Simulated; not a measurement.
PBE against r2SCAN: Ag, uniaxial stress, 2 GPa tension along x

Base system: Ag in the fcc (Cu type) structure (space group Fm-3m, No. 225; a = 4.1483 Å; relaxed with 0.1 eV smearing). Axes: x, y, z lie along the cube axes.

(Cell as relaxed with PBE.)

Levels (PAW): PBE (420 eV, scalar-relativistic without spin-orbit coupling); r2SCAN (500 eV, without spin-orbit coupling).

Each level relaxes its own structure.

```
base                      PBE    r2SCAN
-------------------  --------  --------
volume per atom      17.85 Å³  17.28 Å³
lattice parameter a   4.148 Å   4.104 Å
band gap                 zero      zero
```

The change: uniaxial stress, 2 GPa tension along x, with the cell and atoms free to relax against it.

```csv
quantity,PBE,r2SCAN
secant Young's modulus along x,47 GPa,53 GPa
energy relative to the base (free energy F),+4.4 meV/atom,+3.8 meV/atom
volume per atom,18.00 Å³,17.42 Å³
```

PBE's secant Young's modulus along x lies 6.2 GPa below r2SCAN's; PBE's energy relative to the base lies 0.6 meV/atom above r2SCAN's; PBE's volume per atom lies 0.58 Å³ above r2SCAN's (3.3 %). Neither level is exact; r2SCAN is the comparison here, not a measurement.

Load acts through the strain it causes; cell and atoms are relaxed under it. Beyond what the load breaks, stability against distortions was not tested.
